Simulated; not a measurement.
SnS2: 3 layers

Start from SnS₂ in the CdI2 type structure (space group P-3m1, No. 164; a = 3.661 Å, c = 5.965 Å; layered, stacked along the Cartesian z axis).

Now apply this change: a free-standing slab of 3 layers (9 atoms, 3 a layer) is cut normal to the stacking axis, with 15 Å of vacuum and the in-plane cell relaxed.

Computed with r2SCAN+rVV10/PAW, no spin-orbit coupling. k-mesh 10×10×1 (Γ-centred); smearing 0.05 eV (Fermi–Dirac), for the changed cell.

The layer's space group (with vacuum) amounts to P-3m1 (No. 164) and the shortest interatomic distance stays 257.1 pm. The band gap goes up by 0.14 eV to 1.90 eV (an upper bound: an edge found on the path is not a true extremum; the changed cell) and the excess energy per area of both faces (slab less bulk energy over the cell's area: twice a surface energy) amounts to 0.27 J/m². The thickness between the outermost nuclei is 14.89 Å and the in-plane lattice parameter a drops by 0.2 pm (366.1 pm → 365.9 pm).

The excess energy carries the mismatch between the slab's and the bulk's meshes. Whether these cells are dynamically stable was not tested.
